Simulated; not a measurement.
## A computed series for TlInTe2: pressure series

The reference is TlInTe₂ (space group I4/mcm, No. 140).

```cif
data_In4Te8Tl4
_chemical_formula_sum 'Tl4 In4 Te8'
_space_group_name_H-M_alt 'I4/mcm'
_space_group_IT_number 140
_space_group_name_Hall '-I 4 2c'
_cell_length_a 8.40294
_cell_length_b 8.40294
_cell_length_c 7.13258
_cell_angle_alpha 90.000
_cell_angle_beta 90.000
_cell_angle_gamma 90.000
loop_
_atom_site_label
_atom_site_type_symbol
_atom_site_symmetry_multiplicity
_atom_site_Wyckoff_symbol
_atom_site_fract_x
_atom_site_fract_y
_atom_site_fract_z
_atom_site_occupancy
Tl1 Tl 4 a 0.00000 0.00000 0.25000 1
In1 In 4 b 0.00000 0.50000 0.25000 1
Te1 Te 8 h 0.18461 0.31539 0.00000 1
```
(The calculation used a cell of 8 atoms; values per cell refer to that cell.)

Cell and atoms are relaxed at each pressure.

Computed with PBEsol, scalar-relativistic without spin-orbit coupling.

| pressure (GPa) | volume per atom (Å³/atom) |
|---|---|
| -1 | 32.873 |
| 0 | 31.477 |
| 0.3 | 31.132 |
| 0.7 | 30.702 |
| 1.5 | 29.938 |
| 3 | ? |
| 5 | 27.557 |
| 7.5 | 26.311 |
| 10 | 25.330 |

Fit the third-order Birch–Murnaghan form P(V) = (3B₀/2)[(V₀/V)^(7/3) − (V₀/V)^(5/3)]·[1 + (3/4)(B₀′ − 4)((V₀/V)^(2/3) − 1)] (squares taken in P) to the rows shown and predict the withheld row.

Least squares on the printed values gives V₀ = 31.487 Å³/atom, B₀ = 26.6 GPa, B₀′ = 5.0; this predicts 28.777 Å³/atom, and the run gives 28.779 Å³/atom, 0.002 higher.

The mesh was chosen for an insulator and is coarse for the gapless case. Load acts through the strain it causes; cell and atoms are relaxed under it. Stability against distortions was not tested. Competing high-pressure phases were not computed. All final runs are without spin polarisation.
